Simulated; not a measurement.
Data:

Host crystal: monolayer 1H MoS2, with a band gap (PBE, scalar-relativistic without spin-orbit coupling).

End structure of H2O on monolayer 1H MoS2, one in a 3x3 cell, started at the site 'over Mo at depth 1.6 Å':

```xyz
30
Lattice="9.5540 0.0000 0.0000 -4.7770 8.2740 0.0000 0.0000 0.0000 22.5000" Properties=species:S:1:pos:R:3 pbc="T T T"
Mo    -0.0022     1.8372    11.2534
Mo    -1.5935     4.5965    11.2514
Mo    -3.1851     7.3532    11.2514
Mo     3.1851     1.8383    11.2501
Mo     1.5923     4.5967    11.2500
Mo    -0.0005     7.3541    11.2503
Mo     6.3698     1.8375    11.2501
Mo     4.7769     4.5963    11.2503
Mo     3.1841     7.3552    11.2500
S      1.5929     0.9184    12.8134
S     -0.0003     3.6778    12.8136
S     -1.5924     6.4349    12.8140
S      4.7774     0.9187    12.8131
S      3.1847     3.6771    12.8128
S      1.5922     6.4355    12.8131
S      7.9595     0.9178    12.8150
S      6.3684     3.6761    12.8137
S      4.7757     6.4346    12.8136
S      1.5908     0.9187     9.6896
S     -0.0011     3.6759     9.6895
S     -1.5932     6.4345     9.6879
S      4.7768     0.9186     9.6871
S      3.1845     3.6770     9.6873
S      1.5918     6.4351     9.6871
S      7.9620     0.9193     9.6870
S      6.3693     3.6770     9.6876
S      4.7770     6.4350     9.6876
O     -0.0192     1.8113    16.0672
H      0.0965     2.7599    15.8978
H      0.8443     1.4287    15.8451
```

Set-up: 30 atoms; mesh 2x2x1; 0.01 eV smearing; dipole correction on; single point; no symmetry held, on the structure that PBE left; no spin, no spin-orbit, no U, no dispersion correction. At the end no host atom lies within bonding distance. In PBE it is, or lies within 0.03 eV of, the lowest of the starts that converged; the order may differ at this level.

A negative adsorption energy means that the adsorbate is more stable on the surface than in its reference.

### Question
What adsorption energy against H2O(g) at the same level does HSE06, at the PBE geometry run with an electronic-structure code give?

### Answer
-0.028 eV

### Question
What change of the step from the bottom to the top vacuum level, against the clean slab does HSE06, at the PBE geometry give?

### Answer
0.29 eV
